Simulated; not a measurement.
A periodic model of molten Si$_{28}$O$_{28}$C$_{14}$: The frame is taken from the liquid, at a set temperature of 3300 K (mean kinetic temperature of the stretch 3374 K), run with the CHGNet potential and a short-range wall. O atoms were pushed apart under 1.9 Å during the dynamics, to hinder bonds among them. The volume is set by the preparation, not predicted. It is a model cell: composition and starting density were chosen by hand, and all elements were melted together. Levels lie close to the Fermi energy in this frame, and no moments were tried. The stretch lasted under a few ps.

```
CO2Si2
1.0
   10.28280     0.00000     0.00000
    0.00000    10.28280     0.00000
    0.00000     0.00000    10.28280
Si O C
28 28 14
Cartesian
  5.45882   7.56437   3.01164
  6.11598   1.36648   0.40688
  8.17326   8.70143   0.78428
  8.19882   0.59665   9.46965
  0.09937   8.73628   0.11592
  4.40682   9.15716   7.86820
  8.59212   7.26490   4.06826
  7.01151   7.93884   5.94748
  7.17254   3.31040   3.92795
  2.57111   0.91539   3.39982
  0.71287   8.61991   5.13491
  8.86821   6.14198   7.88291
  3.04159   5.26056   3.74683
  5.98218   4.59401   0.97021
  3.37148   1.24952   9.30076
  5.20362   2.63421   7.38781
  9.90338  10.01779   2.29625
  2.27030   6.07076   1.30511
 10.13216   5.78086   0.32926
  4.35889   2.60516   2.71004
  0.73963   6.54384   7.08170
  1.90003   0.01238   7.82633
  7.30309   4.12465   6.95478
  7.35770   0.23780   3.57092
  3.00038   6.27889   6.65049
  3.87676   4.52946   9.94782
  6.13654   7.44499  10.16311
  3.06149   8.03722   3.75574
  8.89768   0.90291   1.11672
  3.88814   0.98138   2.24855
  0.95745   9.57029   1.59023
  0.75443   3.53564   2.61473
  4.57033   1.75220   0.00032
  7.31244   2.04684   9.79116
  2.87398   5.01121   5.40377
  2.15317   5.34067   7.82859
  6.99403   9.96246   9.96113
  1.17043   7.08902   0.61081
  4.28122   4.06619   3.74235
  6.96112   2.48496   7.45068
  8.97943   4.13872   7.52414
  5.62506   8.43739   8.69261
  8.50867   5.98186   0.79046
  2.62791   5.22420   0.04072
  3.05135   9.59944   8.89468
  6.49324   4.16961   5.19047
  9.18472   8.58278   5.71225
  4.43210   0.94782   7.93416
  6.55033   6.87333   4.05404
  1.44494   7.39594   4.41977
  6.38743   9.55993   5.74156
  4.50523   9.09125   3.39342
  5.88997   7.93941   1.50112
  5.27890   5.89886   0.08153
  0.57885   9.09729   8.82622
  4.47290   3.71940   1.02502
  6.52430   1.39049   2.27708
  7.23072   6.52522   7.00526
  5.89995   4.77937   8.11070
  2.06533   9.05470   6.43592
  0.57460  10.03149   3.74556
  3.15079   6.63415   2.64898
  1.83072   9.80328   2.97037
  8.81791   8.42536   2.55430
  3.14941   8.03480   6.91396
  0.92393   4.08229   1.59893
  6.14372   2.58999   2.72085
  6.78692   0.38701   5.46740
  4.47673   4.70940   7.92544
  7.87762   6.86105  10.25833
```

The numbers are results of PBE, scalar-relativistic without spin-orbit coupling (plane waves to 420 eV, PAW), not measurements. Sampling: the zone centre alone; Fermi-Dirac width 0.1 eV; no spin polarisation. One k-point is coarse where levels lie close to the Fermi energy, as here: forces can move by some tenths of an eV/Å on a denser mesh.

Q: What static pressure (without the ions' kinetic part) does the frame have on this sampling and cutoff?

A: 0.89 GPa

Q: List the forces that the calculation returns.

A: 
```json
[
 {"atom": "Si1", "Fx": "-1.95", "Fy": "1.67", "Fz": "0.88"},
 {"atom": "Si2", "Fx": "1.63", "Fy": "-1.49", "Fz": "0.83"},
 {"atom": "Si3", "Fx": "0.93", "Fy": "-0.84", "Fz": "0.79"},
 {"atom": "Si4", "Fx": "4.46", "Fy": "3.30", "Fz": "-0.48"},
 {"atom": "Si5", "Fx": "2.84", "Fy": "0.72", "Fz": "-2.94"},
 {"atom": "Si6", "Fx": "-1.34", "Fy": "-0.61", "Fz": "0.06"},
 {"atom": "Si7", "Fx": "0.53", "Fy": "0.29", "Fz": "-0.24"},
 {"atom": "Si8", "Fx": "2.10", "Fy": "-1.98", "Fz": "0.27"},
 {"atom": "Si9", "Fx": "2.54", "Fy": "1.12", "Fz": "2.56"},
 {"atom": "Si10", "Fx": "3.69", "Fy": "4.97", "Fz": "0.76"},
 {"atom": "Si11", "Fx": "-2.79", "Fy": "4.06", "Fz": "1.64"},
 {"atom": "Si12", "Fx": "-1.25", "Fy": "-1.37", "Fz": "0.64"},
 {"atom": "Si13", "Fx": "1.66", "Fy": "-3.10", "Fz": "2.40"},
 {"atom": "Si14", "Fx": "2.95", "Fy": "-0.24", "Fz": "1.23"},
 {"atom": "Si15", "Fx": "-1.46", "Fy": "0.71", "Fz": "-1.18"},
 {"atom": "Si16", "Fx": "0.39", "Fy": "-0.99", "Fz": "-0.90"},
 {"atom": "Si17", "Fx": "-6.96", "Fy": "2.11", "Fz": "0.72"},
 {"atom": "Si18", "Fx": "-2.61", "Fy": "-0.25", "Fz": "1.81"},
 {"atom": "Si19", "Fx": "-0.62", "Fy": "-1.33", "Fz": "-2.00"},
 {"atom": "Si20", "Fx": "-0.79", "Fy": "0.93", "Fz": "0.88"},
 {"atom": "Si21", "Fx": "0.40", "Fy": "-1.36", "Fz": "1.10"},
 {"atom": "Si22", "Fx": "-3.66", "Fy": "-0.91", "Fz": "0.28"},
 {"atom": "Si23", "Fx": "0.24", "Fy": "0.30", "Fz": "0.21"},
 {"atom": "Si24", "Fx": "0.91", "Fy": "1.45", "Fz": "-1.47"},
 {"atom": "Si25", "Fx": "0.21", "Fy": "-4.85", "Fz": "0.28"},
 {"atom": "Si26", "Fx": "4.57", "Fy": "-2.70", "Fz": "-5.57"},
 {"atom": "Si27", "Fx": "-0.66", "Fy": "-1.26", "Fz": "-1.04"},
 {"atom": "Si28", "Fx": "-1.70", "Fy": "3.50", "Fz": "-0.18"},
 {"atom": "O29", "Fx": "2.18", "Fy": "-2.93", "Fz": "1.08"},
 {"atom": "O30", "Fx": "-0.51", "Fy": "2.53", "Fz": "0.86"},
 {"atom": "O31", "Fx": "3.01", "Fy": "-1.37", "Fz": "-5.81"},
 {"atom": "O32", "Fx": "-0.94", "Fy": "-1.07", "Fz": "0.40"},
 {"atom": "O33", "Fx": "2.36", "Fy": "-1.99", "Fz": "0.10"},
 {"atom": "O34", "Fx": "-1.01", "Fy": "0.02", "Fz": "0.83"},
 {"atom": "O35", "Fx": "-0.28", "Fy": "2.85", "Fz": "-0.83"},
 {"atom": "O36", "Fx": "-3.02", "Fy": "3.17", "Fz": "-1.41"},
 {"atom": "O37", "Fx": "-2.94", "Fy": "-1.91", "Fz": "2.93"},
 {"atom": "O38", "Fx": "-1.99", "Fy": "1.04", "Fz": "-0.24"},
 {"atom": "O39", "Fx": "-2.07", "Fy": "-0.84", "Fz": "-2.67"},
 {"atom": "O40", "Fx": "-2.45", "Fy": "1.08", "Fz": "-1.55"},
 {"atom": "O41", "Fx": "-3.00", "Fy": "3.42", "Fz": "-0.67"},
 {"atom": "O42", "Fx": "-0.06", "Fy": "-2.11", "Fz": "2.52"},
 {"atom": "O43", "Fx": "-0.73", "Fy": "-0.26", "Fz": "1.79"},
 {"atom": "O44", "Fx": "-3.45", "Fy": "2.21", "Fz": "-0.26"},
 {"atom": "O45", "Fx": "2.24", "Fy": "-0.01", "Fz": "1.71"},
 {"atom": "O46", "Fx": "1.58", "Fy": "-0.77", "Fz": "2.12"},
 {"atom": "O47", "Fx": "1.75", "Fy": "-0.81", "Fz": "-1.70"},
 {"atom": "O48", "Fx": "1.62", "Fy": "-0.17", "Fz": "-0.92"},
 {"atom": "O49", "Fx": "-0.63", "Fy": "1.51", "Fz": "-0.60"},
 {"atom": "O50", "Fx": "1.53", "Fy": "-1.02", "Fz": "-1.49"},
 {"atom": "O51", "Fx": "-1.90", "Fy": "-5.20", "Fz": "3.73"},
 {"atom": "O52", "Fx": "0.63", "Fy": "-3.94", "Fz": "0.96"},
 {"atom": "O53", "Fx": "-0.17", "Fy": "0.11", "Fz": "-1.92"},
 {"atom": "O54", "Fx": "-2.19", "Fy": "0.36", "Fz": "0.34"},
 {"atom": "O55", "Fx": "0.08", "Fy": "0.02", "Fz": "1.62"},
 {"atom": "O56", "Fx": "-0.63", "Fy": "1.95", "Fz": "0.08"},
 {"atom": "C57", "Fx": "1.58", "Fy": "-3.36", "Fz": "-1.22"},
 {"atom": "C58", "Fx": "0.83", "Fy": "-0.44", "Fz": "0.12"},
 {"atom": "C59", "Fx": "-1.20", "Fy": "-0.36", "Fz": "-1.43"},
 {"atom": "C60", "Fx": "1.10", "Fy": "-1.94", "Fz": "0.41"},
 {"atom": "C61", "Fx": "2.60", "Fy": "-1.15", "Fz": "3.91"},
 {"atom": "C62", "Fx": "3.68", "Fy": "0.44", "Fz": "0.93"},
 {"atom": "C63", "Fx": "-3.34", "Fy": "-5.26", "Fz": "0.52"},
 {"atom": "C64", "Fx": "-1.72", "Fy": "2.07", "Fz": "-0.16"},
 {"atom": "C65", "Fx": "-0.23", "Fy": "3.54", "Fz": "-1.31"},
 {"atom": "C66", "Fx": "0.39", "Fy": "1.59", "Fz": "0.16"},
 {"atom": "C67", "Fx": "-2.15", "Fy": "0.96", "Fz": "0.11"},
 {"atom": "C68", "Fx": "0.89", "Fy": "4.05", "Fz": "-3.61"},
 {"atom": "C69", "Fx": "4.08", "Fy": "-0.18", "Fz": "1.65"},
 {"atom": "C70", "Fx": "0.20", "Fy": "2.34", "Fz": "-2.39"}
]
```
(forces in eV/Å)
